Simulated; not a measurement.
## fcc Al: the defect Al vacancy + Nb on the Al site

The numbers are results of PBE, PAW (plane waves to 420 eV), not measurements. Cell and caveats: 108-site cell; 4×4×4 shifted k-points; start: the Al site; Al 2.86 Å away; not converged in cell size; the relaxation kept the symmetry of the starting site; relaxed from one start, so a lower configuration may exist.

Neighbours after relaxation, in Å: of the emptied site: Al 2.77, Al 2.77, Al 2.77, Al 2.77, Al 2.80, Al 2.80, Al 2.80, Al 2.80 (the shell may go on); of the Nb atom: Al 2.78, Al 2.80, Al 2.80, Al 2.80, Al 2.80, Al 2.82, Al 2.82, Al 2.82 (the shell may go on).

Formation energies E_f are those of the neutral cell. Chemical conditions: host crystal and elements as references (Δμ(Al) = 0.00 eV, Δμ(Nb) = 0.00 eV; Nb taken from its element, since no compound that bounds it was computed at this level; only phases computed here count, gases as isolated molecules at 0 K). Reference phases: Al: fcc Al, Nb: bcc Nb.

The name describes the start; the neighbours show where the atoms ended.

```tsv
charge	moment (μB)	point group	largest move off a lattice site (Å)	E_f, host crystal and elements as references (eV)
0	not spin-polarised	C2v	0.09	-0.18
```

Point groups are those of the whole cell at tolerances of 0.03 and 0.1 Å ("near" where only the looser one holds); none is given for unsettled states.

All states together cost very roughly 40 core-minutes.
